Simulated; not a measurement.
# Amorphous germanium oxide (Ge18O36)

The cell was made by melting and quenching with the CHGNet potential and then relaxed with DFT. O atoms were pushed apart under 1.9 Å during the dynamics, to hinder bonds among them. The hot cell started wider than the set density and was brought back towards it in steps. It is the lowest in DFT energy of 2 quenches. It is a model cell: composition and starting density were chosen by hand, and all elements were melted together. No dispersion term was used.

Methods: PBE, scalar-relativistic without spin-orbit coupling; r2SCAN, scalar-relativistic without spin-orbit coupling; PBE0, scalar-relativistic without spin-orbit coupling. Geometry, pressure, stress and energy are those of the PBE run. Its sampling: a 2×2×2 Γ-centred mesh; Fermi-Dirac width 0.02 eV; no spin polarisation. Other functionals are single points at the zone centre (r2SCAN at 500 eV; exact exchange cut at the cell's faces), free to take moments where seeds were set. At PBE the levels at the filled edge of the gap are localised (band-tail or defect states).

The number of atoms in the cell is 54 and the density (held, not predicted) comes out as 4.08 g/cm³. The volume per atom is 14.18 Å^3 and the pressure on a 2×2×2 Γ-centred mesh is 23.6 kbar. The largest force and stress component on that mesh (the relaxation ran on the zone centre alone) is 0.05 eV/Å and 2.4 GPa and the energy relative to quartz-type GeO2 (lowest mix at this level among the phases computed, not always the ambient ones) comes out as 0.087 eV/atom. The level gap on a 2×2×2 Γ-centred mesh (PBE) comes out as 2.72 eV and the level gap at the zone centre (PBE) is 2.75 eV. The level gap at the zone centre (r2SCAN) comes out as 3.34 eV and the level gap at the zone centre (PBE0) is 5.35 eV.

Cut-offs for bonds: Ge-Ge 2.81 Å, Ge-O 2.02 Å, O-O 1.58 Å. Two cations that share two anions don't count as bonded, nor two that share one unless they lie closer than Ge-Ge 2.57 Å.

| Item | Value |
|---|---|
| Mean coordination of Ge by anions | 4.00 (18 with 4) |
| Mean coordination of O | 2.00 (36 with 2) |
| Mean Ge-O bond | 1.774 Å (spread 0.015 Å, 72 counted) |
| Bond angle at Ge | mean 109.4°, spread 6.4° |

Its density started from a set value of 4.08 g/cm³. The simulated quench (nominally 84 K/ps over its main leg) is rapid and tends to freeze in more defects than a deposited or slowly cooled glass has. One small periodic cell is one sample of the glass; other quenches scatter about these values. The volume was held where the preparation left it and the shape relaxed, at a PBE pressure of 2.4 GPa. Stress components on the final sampling reach 2.4 GPa.
